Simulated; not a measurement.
**A constructed model of the (0001) surface of hcp Zr, a layer of Ir in place of the second plane (bottom of the slab: a bare face, its two planes held)**

Level of theory: PBE (plane waves to 420 eV, PAW).

Model: 6-atom slab, 12.5 Å thick at the start, 13x13x1 mesh, Fermi-Dirac 0.1 eV, dipole correction, 2 atoms held, the rest relaxed; start symmetry kept, larger cells not searched; no spin, no spin-orbit, no U. It is one candidate, not shown to be the stable structure of the face.

* **work function of the top face**: 3.82 eV
* **energy released by relaxation**: 0.87 eV
* **cost**: roughly 3 core-minutes
